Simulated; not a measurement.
Base system: TiAl (space group P4/mmm, No. 123; a = 2.797 Å, c = 4.032 Å).

It is then changed as follows: Eu takes the place of Al on all its sites; the structure is relaxed again.

Levels (PAW): PBEsol (420 eV, spin-orbit coupling left out); r2SCAN (500 eV, no spin-orbit coupling).

The geometry is relaxed with PBEsol.

| Item | Result |
|---|---|
| PBEsol pressure | 0.0 GPa |
| PBEsol largest site moment | 6.65 μB |
| PBEsol magnetic state | ferromagnetic |

Q: Predict the pressure, largest site moment and magnetic state from r2SCAN.

A: The pressure goes from zero to 4.1 GPa; the largest site moment rises by 0.138 μB, from 6.65 μB to 6.78 μB; the magnetic state is still ferromagnetic.

Other magnetic orders, which the real material may have, were not ruled out. The state of the 4f shell was not checked for lower solutions. Single points use the geometry relaxed with PBEsol. Their cutoffs differ, which shifts pressures a little. Stability against distortions was not tested. As relaxed here, EuTi is a hypothetical phase, not in the database extracts checked. Spin-polarised in the final run: PBEsol EuTi and r2SCAN EuTi; the other runs are not.
